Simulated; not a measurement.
The reference is SnO (space group P4/nmm, No. 129; a = 3.769 Å, c = 4.557 Å; layered, stacked along the Cartesian z axis; relaxed with 0.1 eV smearing). Axes: x, y, z lie along a, b, c of the conventional cell.

Computed with an electronic-structure code, PBEsol-D3(BJ), PAW, cutoff 420 eV, no spin-orbit coupling.

Now apply this change: biaxial strain −0.60 %, plane normal [001], relaxed out of plane (Cartesian); in-plane vectors clamped, the third vector and the atoms free.

Task: How does this affect the in-plane stress and out-of-plane strain?

Result: The mean in-plane stress (compression positive) amounts to +1.1 GPa; the out-of-plane strain comes out as +0.36 %.

No phonon test of stability was made. All final runs are without spin polarisation.
